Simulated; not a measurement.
**NaF under a change: F interstitial (started 1.62 Å from the nearest host atom), symmetric start**

Take a 16-atom supercell of NaF in the rock salt structure (space group Fm-3m, No. 225; a = 4.595 Å) at its relaxed geometry as the base.

The change: one F atom is added midway between two neighbouring F atoms, starting 1.62 Å from the nearest host atom, atoms relaxed at fixed cell.

The values are results of DFT with r2SCAN, PAW potentials and a 500 eV plane-wave cutoff, scalar-relativistic without spin-orbit coupling, not measurements. Γ-centred 5×5×5 mesh, Fermi–Dirac width 0.01 eV.

```json
{
 "pressure": "6.1 GPa (base 0.0 GPa)",
 "largest_displacement_of_a_host_atom_from_its_site_in_the_perfect_cell": "0.38 Å",
 "final_site_of_the_added_atom": "2 F at 2.00 Å and 6 Na at 1.98–2.68 Å"
}
```

Final structure:

```yaml
crystal:
  lattice:
    - [0.00000, 4.59450, 4.59450]
    - [4.59450, 0.00000, 4.59450]
    - [4.59450, 4.59450, 0.00000]
  atoms:
    - { symbol: F, position: [0.00000, 0.00000, 0.94202] }
    - { symbol: F, position: [0.00000, 0.00000, 0.55798] }
    - { symbol: F, position: [0.98913, 0.50620, 0.00233] }
    - { symbol: F, position: [0.01087, 0.49380, 0.49767] }
    - { symbol: F, position: [0.50620, 0.98913, 0.00233] }
    - { symbol: F, position: [0.49380, 0.01087, 0.49767] }
    - { symbol: F, position: [0.50000, 0.50000, 0.98709] }
    - { symbol: F, position: [0.50000, 0.50000, 0.51291] }
    - { symbol: Na, position: [0.23697, 0.23697, 0.25375] }
    - { symbol: Na, position: [0.23697, 0.23697, 0.77232] }
    - { symbol: Na, position: [0.30424, 0.69576, 0.25000] }
    - { symbol: Na, position: [0.26571, 0.73429, 0.75000] }
    - { symbol: Na, position: [0.69576, 0.30424, 0.25000] }
    - { symbol: Na, position: [0.73429, 0.26571, 0.75000] }
    - { symbol: Na, position: [0.76303, 0.76303, 0.24625] }
    - { symbol: Na, position: [0.76303, 0.76303, 0.72768] }
    - { symbol: F, position: [0.00000, 0.00000, 0.25000] }
```

In so small a cell the defect repeats every few ångströms: this is an ordered compound, not a dilute defect. The defect started on the symmetric site and kept its symmetry, so it may sit on a saddle. The defect cell is spin-polarised and ends with 1.0 μB, from the one unpaired electron that the added F atom brings; NaF itself is non-magnetic.
